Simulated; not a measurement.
**Input and output of a self-consistent single point for CrI₃ (R-3, 8 atoms in the cell) (unnamed code)**

Computed with PBEsol, PAW files made with PBE (plane waves; the unnamed code).

The input file:

Unnamed-code input:
```yaml
# CrI3
crystal:
  lattice:
    - [3.22027500, 1.85922700, 5.92317200]
    - [-3.22027500, 1.85922700, 5.92317200]
    - [0.00000000, -3.71845200, 5.92317200]
  atoms:
    - { symbol: Cr, position_ang: [0.00000000, 0.00000067, 5.92311277], spin: 3.0 }
    - { symbol: Cr, position_ang: [0.00000000, 0.00000133, 11.84640323], spin: 3.0 }
    - { symbol: I, position_ang: [-2.14792343, 0.00186007, 7.48688941] }
    - { symbol: I, position_ang: [1.07235157, -1.86108472, 7.48688941] }
    - { symbol: I, position_ang: [1.07557185, 1.85922718, 7.48688941] }
    - { symbol: I, position_ang: [2.14792343, -0.00185807, 10.28262659] }
    - { symbol: I, position_ang: [-1.07235158, 1.86108672, 10.28262659] }
    - { symbol: I, position_ang: [-1.07557185, -1.85922518, 10.28262659] }
basis:
  ecutwfc: 30.9 Ry
kpoints:
  mp_grid: { grid: [3, 3, 3] }
hamiltonian:
  xc: pbesol
  pseudopotentials: { paw: { folder: ./paw }, kind: paw }
magnetization:
  spin_polarized: true
scf:
  occupations: { method: fermi_dirac, width: 0.0037 Ry }
output:
  forces: true
  eigenvalues: true
  stress: true
```

Log, with long lists cut:

```
Pseudopotentials: kind: paw
Pseudopotential: Cr, paw, valence charge 14
Pseudopotential: I, paw, valence charge 17
Crystal: 8 atoms, lattice volume = 212.780 Å³
Basis set: ecut = 420.4159175005146 eV, 4171 PW (Γ), exchange–correlation on 96×96×96 points (8 copies of the dense FFT grid, shifted against one another)
Bands: 82, of which v1, the nominal top of the filled ones, is band 65 counted from 1 (64 counted from 0)
Symmetry: 6 space group operations
Space group: R-3 (ITA 148), of the structure as read, at distance tolerance 6.0e-5 Å
Magnetic group: BNS 148.17 (UNI 1247), of the structure as read, at distance tolerance 6.0e-5 Å
k-points: 6 of 27
PAW frozen core: Cr, regenerated for the run's functional, and the local potential with it
PAW frozen core: I, regenerated for the run's functional, and the local potential with it
Initial density: superposition of atomic densities (chi_scale 0.1, normalization cell, long waves kept (reshape's long-wave potential 0.05 eV rms))
Starting moments: Σ|m| = 6 μB on 2 of 8 sites
Initial wavefunctions: pseudopotential atomic-orbital guess
Eigensolver: davidson
Functional: x = pbesol(κ = 0.804, μ = 0.12345679012345678), c = pbesol(β = 0.046)
SCF iter   1: F=—  HF=-51297.573926 eV  |F-HF|=—  |Δ(HF+E_count)|=         —  Δρ=3.42e-2 (↑3.42e-2 ↓1.97e-2)  dr2=1.51e1  dr2_m=4.95e-1  M=5.957 μB ∫|m|=6.610 μB  β_m=0.30  ethr=3.10e-3  ⟨swp⟩=8.1  Hψ=4171  notcnv=0  defer=14
Mixer restart at iter 1: flushing history
all-band conjugate gradients solve this SCF's bands
preconditioner: auto → Resta (q_TF=auto, 2.513 Å⁻¹)
spin=Collinear: Resta preconditioning applied to the charge; magnetization (m = ρ↑ − ρ↓) channel mixes plain (no charge-response kernel on spin).
SCF iter   2: F=—  HF=-51295.715091 eV  |F-HF|=—  |Δ(HF+E_count)|=    1.86e0  Δρ=1.72e-2 (↑1.72e-2 ↓1.51e-2)  dr2=3.90e0  dr2_m=2.15e-1  M=6.004 μB ∫|m|=6.663 μB  β_m=0.42  ethr=3.10e-3  ⟨swp⟩=3.0  Hψ=1394  notcnv=0  defer=83
SCF iter   3: F=—  HF=-51294.814301 eV  |F-HF|=—  |Δ(HF+E_count)|=   9.01e-1  Δρ=8.15e-3 (↑8.03e-3 ↓8.15e-3)  dr2=3.36e-1  dr2_m=7.77e-2  M=6.003 μB ∫|m|=6.792 μB  β_m=0.52  ethr=3.00e-3  ⟨swp⟩=2.7  Hψ=1351  notcnv=0  defer=83
SCF iter   4: F=—  HF=-51294.868376 eV  |F-HF|=—  |Δ(HF+E_count)|=   5.41e-2  Δρ=3.90e-3 (↑2.57e-3 ↓3.90e-3)  dr2=8.33e-2  dr2_m=7.91e-3  M=6.001 μB ∫|m|=6.846 μB  β_m=0.72  ethr=2.58e-4  ⟨swp⟩=3.0  Hψ=1455  notcnv=0  defer=84
SCF iter   5: F=—  HF=-51294.895142 eV  |F-HF|=—  |Δ(HF+E_count)|=   2.68e-2  Δρ=8.62e-4 (↑8.62e-4 ↓6.56e-4)  dr2=1.57e-3  dr2_m=7.67e-4  M=6.001 μB ∫|m|=6.869 μB  β_m=0.85  ethr=6.41e-5  ⟨swp⟩=3.1  Hψ=1391  notcnv=0  defer=84
SCF iter   6: F=—  HF=-51294.895618 eV  |F-HF|=—  |Δ(HF+E_count)|=   4.77e-4  Δρ=5.50e-4 (↑5.50e-4 ↓3.05e-4)  dr2=1.90e-3  dr2_m=3.35e-5  M=6.001 μB ∫|m|=6.881 μB  β_m=0.93  ethr=1.21e-6  ⟨swp⟩=2.0  Hψ=1434  notcnv=0  defer=84
SCF iter   7: F=—  HF=-51294.895704 eV  |F-HF|=—  |Δ(HF+E_count)|=   8.52e-5  Δρ=5.42e-5 (↑3.79e-5 ↓5.42e-5)  dr2=2.69e-5  dr2_m=3.43e-7  M=6.001 μB ∫|m|=6.877 μB  β_m=0.96  ethr=1.21e-6  ⟨swp⟩=2.0  Hψ=1227  notcnv=0  defer=84
SCF iter   8: F=—  HF=-51294.895716 eV  |F-HF|=—  |Δ(HF+E_count)|=   1.24e-5  Δρ=3.69e-5 (↑3.69e-5 ↓1.42e-5)  dr2=6.54e-6  dr2_m=4.54e-7  M=6.001 μB ∫|m|=6.877 μB  β_m=0.98  ethr=2.07e-8  ⟨swp⟩=3.0  Hψ=1893  notcnv=0  defer=84
SCF iter   9: F=—  HF=-51294.895716 eV  |F-HF|=—  |Δ(HF+E_count)|=   3.68e-7  Δρ=8.12e-6 (↑8.12e-6 ↓4.33e-6)  dr2=3.44e-7  dr2_m=1.43e-8  M=6.001 μB ∫|m|=6.877 μB  β_m=0.94  ethr=5.03e-9  ⟨swp⟩=2.8  Hψ=1698  notcnv=0  defer=84
SCF iter  10: F=—  HF=-51294.895717 eV  |F-HF|=—  |Δ(HF+E_count)|=   9.87e-8  Δρ=6.94e-6 (↑6.94e-6 ↓3.24e-6)  dr2=2.87e-7  dr2_m=7.31e-9  M=6.001 μB ∫|m|=6.877 μB  β_m=0.89  ethr=2.65e-10  ⟨swp⟩=2.0  Hψ=1768  notcnv=0  defer=84
SCF iter  11: F=—  HF=-51294.895717 eV  |F-HF|=—  |Δ(HF+E_count)|=   1.01e-8  Δρ=2.70e-6 (↑2.70e-6 ↓1.49e-6)  dr2=5.23e-8  dr2_m=8.18e-10  M=6.001 μB ∫|m|=6.877 μB  β_m=0.94  ethr=2.20e-10  ⟨swp⟩=1.5  Hψ=1033  notcnv=0  defer=84
SCF iter  12: F=-51294.895717 eV  HF=-51294.895717 eV  |F-HF|=2.30e-9  |Δ(HF+E_count)|=  4.87e-10  Δρ=7.09e-7 (↑7.09e-7 ↓3.82e-7)  dr2=2.73e-9  dr2_m=6.04e-11  M=6.001 μB ∫|m|=6.877 μB  ethr=4.02e-11  ⟨swp⟩=13.8  Hψ=4614  notcnv=0
SCF 1 converged in 12 iterations: F = -51294.895717 eV  dr2 = 2.73e-9
SCF converged after 12 iterations
Magnetization: 6.0008 μB (68.0004 up, 61.9996 down)
Absolute magnetization: 6.8602 μB (∫|ρ↑−ρ↓|, with the PAW one-centre terms)
Spin contamination: 0.1973 ħ² per cell (⟨S²⟩ above its minimum at these occupations)
Per-site moments (μB) at R_I (Å): [(2.835720940990708, 1.0959314281515147), (2.8357209409907083, 1.0959314281515145), (-0.03392722826376612, 1.095931428151515), (-0.03392722826376644, 1.0959314281515145), (-0.03392722826376615, 1.095931428151515), [...]
Free energy (F): -51294.895717 eV
Harris-Foulkes:  -51294.895717 eV  (|F-HF|=2.30e-9)
Internal energy: -51294.895170 eV  (E = F + TS)
E sigma→0 (E₀):  -51294.895443 eV
Entropy (-TS):   -0.000546 eV (-0.068 meV/atom)
Fermi energy:    10.917461 eV
--- Per-component energies (eV) ---
  E_band       = -2401.688606
  E_kinetic    = 1570.678064
  E_local      = -14775.803887  (includes V_loc(G=0)·N_el)
  E_nonlocal   = 804.131339
  E_hartree    = 6741.318882
  E_xc         = -876.629581
  E_vxc        = -963.900570  (∫ρ·V_xc dr)
  E_paw        = -30610.055472  (= ΣΔE_a)
  E_vpaw       = -2519.414158  (= ΣTr[D̂ρ^β])
  E_aug_tail   = -0.013329  (compensation charges beyond the density's cutoff)
  E_ewald      = -14151.314001
  E_core_change = 2.792815  (= ΣΔE_core)
  E_smearing   = -0.000546  (= −TS)
  E_closure    = -0.000000  (closes the sum)
  Σ components = -51294.895717   (vs F -51294.895717, Δ=0.00e0)
--- Forces (eV/Å), atoms counted from 1 ---
  atom   1  Cr     0.00000000     0.00000000     0.02300063
  atom   2  Cr    -0.00000000    -0.00000000    -0.02300063
  atom   3  I     -0.00697893    -0.14112082    -0.50197369
  atom   4  I      0.12570366     0.06451644    -0.50197371
  atom   5  I     -0.11872473     0.07660430    -0.50197371
  atom   6  I      0.00697893     0.14112082     0.50197369
  atom   7  I     -0.12570366    -0.06451644     0.50197371
  atom   8  I      0.11872473    -0.07660430     0.50197371
  max |Σ_I F_I| component: 1.11e-16 eV/Å
--- Stress (GPa, compression-positive) ---
        5.937333       0.000000      -0.000000
       -0.000000       5.937333      -0.000000
        0.000000      -0.000000       5.385484
  P = ⅓ Tr σ = 5.7534 GPa (57.534 kbar)
  The stress holds the Pulay correction. Without it, at fixed plane waves, as pw.x and ABINIT print it: P = 5.7221 GPa
--- Band table (eV; the first three rows and the last of 12) ---
  k-point 0 ↑: bands = ["-62.0079", "-62.0074", "-34.5682", "-34.5628", "-34.5628", "-34.5599", "-34.5599", "-34.5544", "-34.5472", "-34.5472", "-34.5472", "-34.5470", "-34.5458", "-34.5458", "-34.4678", "-34.4678", "-34.4676", "-34.4676", [...]
  k-point 1 ↑: bands = ["-62.0078", "-62.0075", "-34.5675", "-34.5651", "-34.5635", "-34.5587", "-34.5579", "-34.5553", "-34.5479", "-34.5472", "-34.5471", "-34.5462", "-34.5460", "-34.5457", "-34.4684", "-34.4683", "-34.4678", "-34.4672", [...]
  k-point 2 ↑: bands = ["-62.0078", "-62.0075", "-34.5671", "-34.5649", "-34.5643", "-34.5582", "-34.5578", "-34.5557", "-34.5479", "-34.5474", "-34.5470", "-34.5463", "-34.5458", "-34.5457", "-34.4688", "-34.4680", "-34.4678", "-34.4675", [...]
  k-point 5 ↓: bands = ["-59.0781", "-59.0778", "-34.5741", "-34.5729", "-34.5722", "-34.5713", "-34.5700", "-34.5694", "-34.5650", "-34.5648", "-34.5646", "-34.5634", "-34.5631", "-34.5630", "-34.4729", "-34.4725", "-34.4716", "-34.4714", [...]
```

The run converged in 12 iterations.

The starting cell was generated: these elements placed on a structure prototype, without a prior relaxation; it need not be a known phase or ordering of this composition. Its lattice was rescaled by a random factor within 2.5 % of one. Spin-orbit coupling is off. The magnetic order is the one reached from the typed start; others were not searched systematically. With a pressure of about 6 GPa the cell is away from its equilibrium volume at this level. The unnamed code's pressure includes its estimate of the finite-basis (Pulay) stress.
